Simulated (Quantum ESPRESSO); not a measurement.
A self-consistent single point of a (110) slab of CsO2 (cut from a parent of space group no. 139; 6 atoms in the cell) with Quantum ESPRESSO.

Computed with PBEsol, GBRV 1.5 ultrasoft (PBESOL) pseudopotentials (plane waves; Quantum ESPRESSO 7.5).

The change in words: vacuum of 5 angstrom (first run: 14 Å). Reference geometry:
```xyz
6
Lattice="4.7770 0.0000 0.0000 -4.0135 4.7156 0.0000 0.0000 0.0000 17.0961" Properties=species:S:1:pos:R:3 pbc="T T T"
Cs     2.7703     2.3578     7.0000
Cs     0.0000     0.0000    10.0961
O      0.2519     4.2802     7.0000
O      0.5116     0.4354     7.0000
O      2.2587     1.9224    10.0961
O     -1.4951     2.7932    10.0961
```

Reference input (self-consistent single point, DFT, PBEsol, plane waves, GBRV 1.5 ultrasoft (PBESOL) pseudopotentials): ecutwfc = 40 Ry; ecutrho = 200 Ry; occupations = smearing; smearing = fermi-dirac; degauss = 0.0073499 Ry; mixing_mode = local-TF; potentials = {Cs: cs_pbesol_v1.uspp.F.UPF, O: o_pbesol_v1.2.uspp.F.UPF}; K_POINTS = automatic 4 4 1 0 0 0; conv_thr = 1e-08 Ry; mixing_beta = 0.5. This run's input differs from it in these lines:

```diff
@@ -29,10 +29,10 @@
   -4.0134630365     4.7155959689     0.0000000000
-   0.0000000000     0.0000000000    17.0960890000
+   0.0000000000     0.0000000000     8.0961020000
 ATOMIC_POSITIONS {angstrom}
-Cs    2.7702815360    2.3577979578    6.9999936410
-Cs    0.0000000000    0.0000000000   10.0960953590
-O     0.2519344236    4.2801578154    6.9999936410
-O     0.5116155941    0.4354381268    6.9999936410
-O     2.2586659419    1.9223598309   10.0960953590
-O    -1.4951159242    2.7932361113   10.0960953590
+Cs   -2.0067315183    2.3577979845    2.5000034327
+Cs    0.0000000000    0.0000000000    5.5960985673
+O     0.2519344236    4.2801578154    2.5000034327
+O     0.5116155941    0.4354381268    2.5000034327
+O     2.2586659419    1.9223598309    5.5960985673
+O    -1.4951159242    2.7932361113    5.5960985673
 K_POINTS {automatic}
```

Output (repeated stretches shortened):

```
     Self-consistent Calculation

     iteration #  1     ecut=    40.00 Ry     beta= 0.50

     total energy              =    -254.49312094 Ry
     estimated scf accuracy    <       0.45609729 Ry

     iteration #  2     ecut=    40.00 Ry     beta= 0.50

     total energy              =    -254.45381130 Ry
     estimated scf accuracy    <       0.16307711 Ry

     iteration #  3     ecut=    40.00 Ry     beta= 0.50

     total energy              =    -254.46769106 Ry
     estimated scf accuracy    <       0.02654228 Ry

   [... 7 blocks of this kind left out ...]

     iteration # 11     ecut=    40.00 Ry     beta= 0.50

     total energy              =    -254.46916675 Ry
     estimated scf accuracy    <       0.00000011 Ry

     iteration # 12     ecut=    40.00 Ry     beta= 0.50
     End of self-consistent calculation

     the Fermi energy is     2.5275 ev

!    total energy              =    -254.46916677 Ry
     estimated scf accuracy    <          3.3E-09 Ry
     smearing contrib. (-TS)   =      -0.02567311 Ry
     internal energy E=F+TS    =    -254.44349366 Ry

     convergence has been achieved in  12 iterations

     Forces acting on atoms (cartesian axes, Ry/au):

     atom    1 type  1   force =     0.00000000    0.00000000    0.00272446
     atom    2 type  1   force =     0.00000000    0.00000000   -0.00272446
     atom    3 type  2   force =     0.00858456    0.00730734    0.00277829
     atom    4 type  2   force =    -0.00858456   -0.00730734    0.00277829
     atom    5 type  2   force =     0.00858456    0.00730734   -0.00277829
     atom    6 type  2   force =    -0.00858456   -0.00730734   -0.00277829

     Total force =     0.023539     Total SCF correction =     0.000107

          total   stress  (Ry/bohr**3)                   (kbar)     P=      -13.85
  -0.00011915  -0.00001660   0.00000000          -17.53       -2.44        0.00
  -0.00001660  -0.00011378   0.00000000           -2.44      -16.74        0.00
   0.00000000   0.00000000  -0.00004954            0.00        0.00       -7.29

   JOB DONE.
```

The run converged in 12 iterations. Against the reference run the free energy drops by 2.3 meV/atom and the largest force goes from 0.249 to 0.299 eV/Å.

The starting cell comes from a database of computed structures (which also holds hypothetical and non-ambient phases and stackings), without a prior relaxation at this level. The slab is cut from that crystal, and its faces are unrelaxed. Its lattice was rescaled by up to half a per cent. Spin polarisation is off, though each superoxide ion (O2⁻) has an unpaired electron, in the bulk as well as at the faces. The gapless, non-magnetic state found here is therefore not the true ground state, and the energies and forces of both runs belong to it.

Cost on one core of a shared machine: roughly 40 s.
